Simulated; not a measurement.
**By hand: formation energy of the neutral H_i in TiN (rock salt, Fm-3m)**

Consider the formation energy of the neutral H_i in TiN (rock salt, Fm-3m). Reaction: 27 TiN (rock salt) + 1/2 H2 (gas) → cell A.

A: a supercell of 54 sites of TiN (rock salt, Fm-3m) with H off the lattice sites (4 Ti at 1.83 Å and 4 N at 1.95 Å); partly filled levels (a metallic host or states in the gap) with PBE; spin state with PBE: run without spin.

The program with PAW potentials; structures come from PBE relaxations, nuclei static, no net charge. The program runs with its default PAW set. Other levels take these structures. The lattices are those relaxed with PBE, so at other levels the solids can be strained, which adds to the spread. Larger cells are relaxed from a start prepared with the learned potential CHGNet, on a coarser mesh till forces fall under 0.03 eV/Å, which some starts already meet. A dispersion term (D3(BJ), or D4 for r2SCAN) was computed beside these levels and is taken off wherever the name lacks it. Mesh and cell size may move defect energies by 0.1 eV or more. The value holds for the reservoirs listed; other chemical potentials shift it. Cell A has symmetry F-43m and got no random move, so less symmetric positions, which may lie lower, weren't tried.

Total energies of the cells in eV, at zero smearing width. They compare only within one column; the weights balance every element.

| cell | atoms | weight | r2SCAN | PBEsol |
|---|---|---|---|---|
| A: TiN:H_i | 55 | +1 | -78126.92628 | -77131.30290 |
| TiN (rock salt) | 54 | −1 | -78113.37581 | -77117.75681 |
| H2 (gas) | 2 | −1/2 | -31.88989 | -31.21752 |

r2SCAN: (-78126.92628) − (-78113.37581) − 1/2 × (-31.88989) = 2.394 eV.

PBEsol: (-77131.30290) − (-77117.75681) − 1/2 × (-31.21752) = 2.063 eV.
